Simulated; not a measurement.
Consider the energy of configuration A over configuration B. The value is E(A) − E(B).

Cell A: a slab of composition Sn73H4 built on Sn (white tin, I4₁/amd) (100), with 33 atoms on that crystal's sites, 77 atoms, rectangular cell of 17.84 × 9.65 Å (172.1 Å²), symmetry P1 within 0.02 Å, 13.7 Å thick under 15 Å of vacuum, in-plane vectors held at the crystal's; planes from bottom to top: Sn6 | Sn12 | Sn18 × 3 | H | SnH | H2, its two faces unlike (dipole correction applied); foreign atoms: two times H bound to 1 Sn at 1.74 Å; H bound to 1 Sn at 1.73 Å; H bound to 1 Sn at 1.77 Å; spin state with PBE: run without spin, k-point mesh 2×4×1.
```xyz
77
Lattice="17.8431 0.0000 0.0000 0.0000 9.6467 0.0000 0.0000 0.0000 28.3565" Properties=species:S:1:pos:R:3 pbc="T T T"
Sn    -0.1191     0.9338     7.3660
Sn    -0.1290     0.3817    10.4217
Sn     2.8795     2.8154    11.0865
Sn     2.8265     1.1501     8.3132
Sn    -0.2690     1.0722    13.6050
Sn    -0.2179    -0.4006    16.4271
Sn     2.8943     2.6799    16.8799
Sn     2.7844     1.1319    14.1118
Sn    -0.1067     4.1506     7.5790
Sn    -0.1397     3.5641    10.6338
Sn     2.8610     6.0361    11.0615
Sn     2.8729     4.3758     8.3216
Sn    -0.1692     4.2975    13.7088
Sn    -0.1809     2.8079    16.4641
Sn     2.8740     5.9352    16.8422
Sn     2.9124     4.3342    14.1275
Sn    -0.1162     7.3376     7.3881
Sn    -0.1506     6.7967    10.4361
Sn     2.8505     9.2520    11.0906
Sn     2.8315     7.5943     8.3087
Sn    -0.2158     7.5041    13.6511
Sn    -0.2119     6.0544    16.4989
Sn     2.8761     9.1817    16.8912
Sn     2.8578     7.5906    14.1272
Sn     5.9150     1.2564     8.1879
Sn     5.9399    -0.3165    10.9743
Sn     9.0369     2.7704    11.1633
Sn     8.9629     1.2030     8.3754
Sn     5.8703     1.1922    13.8637
Sn     5.8844    -0.8659    16.5111
Sn     8.8909     2.5014    16.9728
Sn     8.9296     1.3289    14.0967
Sn     5.9494     4.4368     8.1603
Sn     5.9636     2.8713    11.0151
Sn     9.0107     5.9391    11.0977
Sn     9.0282     4.3829     8.3267
Sn     5.9658     4.4453    13.7532
Sn     5.9151     3.1103    16.5381
Sn     8.9734     5.8923    17.2785
Sn     8.9882     4.5533    14.4380
Sn     5.9169     7.7249     8.1599
Sn     5.9412     6.0890    10.7962
Sn     9.0047     9.1877    11.1123
Sn     9.0198     7.5752     8.3678
Sn     5.9071     7.5825    13.6936
Sn     5.9062     5.9513    17.5252
Sn     8.9241     9.0193    16.8049
Sn     8.9586     7.7839    13.9595
Sn    11.9078     0.8444     7.5669
Sn    11.9815     0.4676    10.6527
Sn    14.7832     2.6423    11.2186
Sn    14.8573     1.1455     8.4003
Sn    11.9751     1.1003    13.7396
Sn    12.0205    -0.4121    16.5000
Sn    14.8161     2.5198    17.5696
Sn    14.7787     2.5395    14.4341
Sn    11.9237     4.0307     7.2829
Sn    11.9632     3.7132    10.3768
Sn    14.8159     5.8574    11.2296
Sn    14.7655     4.3798     8.3738
Sn    12.0024     4.3215    13.6586
Sn    11.9652     2.8570    16.5126
Sn    14.8176     5.7113    17.6361
Sn    14.8543     5.7273    14.4779
Sn    11.9254     7.3032     7.3386
Sn    11.9712     6.9492    10.4253
Sn    14.8640     9.0600    11.2364
Sn    14.8071     7.5812     8.3762
Sn    12.0248     7.5135    13.6609
Sn    11.9895     6.0352    16.4717
Sn    14.8285     8.9522    17.6535
Sn    14.8071     8.9401    14.4855
Sn     9.5553     4.9696    19.9675
H     11.0800     4.1498    20.0892
H      8.3398     3.9038    20.5893
H      9.6324     6.3500    21.0169
H      5.7747     5.9355    19.2855
```

Cell B: a stack of composition Sn73H4 on the in-plane vectors of Sn (white tin, I4₁/amd) (100), but not a cut of that crystal, 77 atoms, rectangular cell of 17.84 × 9.65 Å (172.1 Å²), symmetry P1 within 0.02 Å, 15.3 Å thick under 15 Å of vacuum, so it may be strained; planes from bottom to top: Sn9 × 8 | H3 | Sn | H; foreign atoms: four times H bound to 1 Sn at 1.72 Å; a model cell; spin state with PBE: run without spin, k-point mesh 2×4×1.
```yaml
crystal:
  lattice:
    - [17.84307, 0.00000, 0.00000]
    - [0.00000, 9.64670, 0.00000]
    - [0.00000, 0.00000, 30.52294]
  atoms:
    - { symbol: Sn, position: [0.99992, 0.12699, 0.27959] }
    - { symbol: Sn, position: [0.99990, 0.96224, 0.37148] }
    - { symbol: Sn, position: [0.16657, 0.31362, 0.33965] }
    - { symbol: Sn, position: [0.16655, 0.13984, 0.24733] }
    - { symbol: Sn, position: [0.99988, 0.10463, 0.47554] }
    - { symbol: Sn, position: [0.99990, 0.94400, 0.56779] }
    - { symbol: Sn, position: [0.16665, 0.29168, 0.53584] }
    - { symbol: Sn, position: [0.16667, 0.12265, 0.44394] }
    - { symbol: Sn, position: [0.99991, 0.46021, 0.27954] }
    - { symbol: Sn, position: [0.99989, 0.29554, 0.37147] }
    - { symbol: Sn, position: [0.16665, 0.64698, 0.33977] }
    - { symbol: Sn, position: [0.16660, 0.47317, 0.24735] }
    - { symbol: Sn, position: [0.99987, 0.43791, 0.47591] }
    - { symbol: Sn, position: [0.99989, 0.27713, 0.56801] }
    - { symbol: Sn, position: [0.16668, 0.62496, 0.53577] }
    - { symbol: Sn, position: [0.16637, 0.45599, 0.44384] }
    - { symbol: Sn, position: [0.99992, 0.79351, 0.27956] }
    - { symbol: Sn, position: [0.99990, 0.62877, 0.37147] }
    - { symbol: Sn, position: [0.16661, 0.98035, 0.33972] }
    - { symbol: Sn, position: [0.16660, 0.80653, 0.24743] }
    - { symbol: Sn, position: [0.99991, 0.77121, 0.47566] }
    - { symbol: Sn, position: [0.99992, 0.61056, 0.56802] }
    - { symbol: Sn, position: [0.16685, 0.95821, 0.53582] }
    - { symbol: Sn, position: [0.16645, 0.78938, 0.44384] }
    - { symbol: Sn, position: [0.33328, 0.12632, 0.27949] }
    - { symbol: Sn, position: [0.33326, 0.96190, 0.37149] }
    - { symbol: Sn, position: [0.49992, 0.31164, 0.33943] }
    - { symbol: Sn, position: [0.49991, 0.13733, 0.24735] }
    - { symbol: Sn, position: [0.33330, 0.10704, 0.47599] }
    - { symbol: Sn, position: [0.33317, 0.94630, 0.56808] }
    - { symbol: Sn, position: [0.49992, 0.29153, 0.53586] }
    - { symbol: Sn, position: [0.49992, 0.12291, 0.44387] }
    - { symbol: Sn, position: [0.33323, 0.45979, 0.27955] }
    - { symbol: Sn, position: [0.33320, 0.29506, 0.37147] }
    - { symbol: Sn, position: [0.49992, 0.64496, 0.33944] }
    - { symbol: Sn, position: [0.49990, 0.47058, 0.24738] }
    - { symbol: Sn, position: [0.33301, 0.44036, 0.47569] }
    - { symbol: Sn, position: [0.33318, 0.27986, 0.56799] }
    - { symbol: Sn, position: [0.49986, 0.62512, 0.53559] }
    - { symbol: Sn, position: [0.49992, 0.45612, 0.44394] }
    - { symbol: Sn, position: [0.33326, 0.79308, 0.27957] }
    - { symbol: Sn, position: [0.33329, 0.62852, 0.37153] }
    - { symbol: Sn, position: [0.49992, 0.97809, 0.33933] }
    - { symbol: Sn, position: [0.49991, 0.80392, 0.24724] }
    - { symbol: Sn, position: [0.33307, 0.77368, 0.47575] }
    - { symbol: Sn, position: [0.33317, 0.61317, 0.56800] }
    - { symbol: Sn, position: [0.49989, 0.95868, 0.53585] }
    - { symbol: Sn, position: [0.49987, 0.78952, 0.44387] }
    - { symbol: Sn, position: [0.66654, 0.12636, 0.27950] }
    - { symbol: Sn, position: [0.66657, 0.96194, 0.37150] }
    - { symbol: Sn, position: [0.83324, 0.31372, 0.33962] }
    - { symbol: Sn, position: [0.83328, 0.13990, 0.24730] }
    - { symbol: Sn, position: [0.66653, 0.10699, 0.47605] }
    - { symbol: Sn, position: [0.66660, 0.94628, 0.56812] }
    - { symbol: Sn, position: [0.83309, 0.29168, 0.53586] }
    - { symbol: Sn, position: [0.83310, 0.12262, 0.44394] }
    - { symbol: Sn, position: [0.66657, 0.45980, 0.27955] }
    - { symbol: Sn, position: [0.66664, 0.29509, 0.37147] }
    - { symbol: Sn, position: [0.83317, 0.64706, 0.33978] }
    - { symbol: Sn, position: [0.83322, 0.47324, 0.24733] }
    - { symbol: Sn, position: [0.66679, 0.44024, 0.47574] }
    - { symbol: Sn, position: [0.66657, 0.27982, 0.56810] }
    - { symbol: Sn, position: [0.83316, 0.62493, 0.53577] }
    - { symbol: Sn, position: [0.83339, 0.45597, 0.44384] }
    - { symbol: Sn, position: [0.66655, 0.79311, 0.27958] }
    - { symbol: Sn, position: [0.66654, 0.62852, 0.37154] }
    - { symbol: Sn, position: [0.83320, 0.98045, 0.33972] }
    - { symbol: Sn, position: [0.83322, 0.80659, 0.24744] }
    - { symbol: Sn, position: [0.66669, 0.77368, 0.47569] }
    - { symbol: Sn, position: [0.66666, 0.61318, 0.56791] }
    - { symbol: Sn, position: [0.83294, 0.95818, 0.53583] }
    - { symbol: Sn, position: [0.83334, 0.78934, 0.44386] }
    - { symbol: Sn, position: [0.50140, 0.57136, 0.69185] }
    - { symbol: H, position: [0.50099, 0.56784, 0.74817] }
    - { symbol: H, position: [0.41911, 0.64260, 0.67299] }
    - { symbol: H, position: [0.50984, 0.40546, 0.67188] }
    - { symbol: H, position: [0.57571, 0.66911, 0.67358] }
```

Plane-wave PAW calculations with the program, its default PAW set, cutoff 420 eV, 500 eV for r2SCAN. The structures are at rest with PBE, within the held lattices; other levels are single points on them. Neutral cells; Fermi-Dirac smearing of at most 0.10 eV in the solids, energies taken to zero width. The lattices are those relaxed with PBE or held as stated, so at other levels the solids can be strained, which adds to the spread. Larger cells are relaxed from a start prepared with the learned potential CHGNet, on a coarser mesh till forces fall under 0.03 eV/Å, which some starts already meet. A dispersion term (D3(BJ), or D4 for r2SCAN) was computed beside these levels and is taken off wherever the name lacks it. The PAW files were made for PBE and serve at the other functionals too. Space groups of crystals are read within 0.01 Å. Nuclei at rest; no vibrational terms. No structure search was made; lower ones may exist. The runs are scalar-relativistic, without spin-orbit coupling. No correction for cell size.

### Question
What value does r2SCAN give?

### Answer
-0.75 eV for A less B, so A lies lower.

### Question
List the value at the remaining levels and say how far they part.

### Answer
```csv
Functional,value (eV),less r2SCAN
PBE,0.42,1.17
```

The levels shown span 1.17 eV, from r2SCAN (-0.75) to PBE (0.42). They disagree on the sign.
